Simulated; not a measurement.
Given:

```xyz
2
Lattice="0.0000 2.9971 2.9971 2.9971 0.0000 2.9971 2.9971 2.9971 0.0000" Properties=species:S:1:pos:R:3 pbc="T T T"
Te     4.4957     4.4957     4.4957
Zn     0.0000     0.0000     0.0000
```

No spin polarisation.

The values are results of plane-wave PAW DFT at the r2SCAN level (unnamed code 500 eV), no spin-orbit coupling, earlier PAW set, not measurements. Γ-centred 9×9×9 mesh, Fermi–Dirac width 0.05 eV.

Question: Predict the band gap, electron mass, gap character and hole mass.

Answer: 
* **Band gap**: 2.09 eV
* **Electron mass (principal values)**: 0.12 mₑ (at Γ)
* **Gap character**: direct at Γ
* **Hole mass (degenerate bands, along [100])**: 0.12, 0.41, 0.41 mₑ (at Γ)

Spin-orbit coupling, missing from the scalar runs, can matter with Te. The cells carry an imposed strain or load. Effective masses come from finite differences of ±0.01 Å⁻¹. One number stands for values within 4 % of each other. Stability against distortions was not tested. The cell was made from ZnTe in the zinc blende structure (space group F-43m, No. 216) by this change: isotropic strain −1.97 %.
